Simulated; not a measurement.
Consider SrTe in the rock salt structure (space group Fm-3m, No. 225; a = 6.607 Å). Axes: x, y, z lie along the cube axes.

All numbers come from PBEsol, PAW, 420 eV (no spin-orbit coupling).

For the base:

The electron mass is 1.3 mₑ along k, 0.24 mₑ across (at X).

Modification: biaxial strain +1.62 %, plane normal [001], relaxed out of plane (Cartesian); in-plane vectors clamped, the third vector and the atoms free.

### Question
What does the calculation give for the electron mass and out-of-plane strain after the change?

### Answer
The electron mass goes from 1.3 mₑ along k, 0.24 mₑ across (at X) to 1.3 mₑ along k, 0.26 mₑ across (at X); the out-of-plane strain is -0.39 %.

Spin-orbit coupling, missing from the scalar runs, can matter with Te. The levels and masses belong to the bands next to the band gap. Effective masses come from finite differences of ±0.01 Å⁻¹. Along k means along the line from Γ to the band edge. No phonon test of stability was made.
